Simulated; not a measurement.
A calculation on SnSe (Cmcm, No. 63, 4 atoms in the cell; start mp-2168; a measured phase of this formula has another space group) returned bulk modulus 23.0 GPa, cohesive energy 3.32 eV/atom.

Question: Which level of theory produced these numbers?
(A) PBEsol
(B) PBE
(C) r²SCAN
(D) LDA

Answer: B, PBE

The others give: PBEsol 40.6 GPa, 3.72 eV/atom; LDA 45.8 GPa, 4.17 eV/atom; r²SCAN 26.7 GPa, 3.32 eV/atom.

Unless a cell is named, each level is at its own relaxed cell (LDA 24.78, PBE 27.73, PBEsol 25.51, r²SCAN 27.35 Å³/atom).

Caveats: the bulk modulus is −V dP/dV from two relaxed cells at ±2 % in volume (PBEsol, LDA, r²SCAN, PBE); the relaxation could not lower the start's symmetry, so the cell can be a saddle point above a distorted one (PBEsol, LDA, r²SCAN, PBE). The program's density-functional and Hartree–Fock values are scalar-relativistic unless marked +SOC, with PAW data made under PBE.

A start named mp-… is a Materials Project structure, which need not be a measured phase.
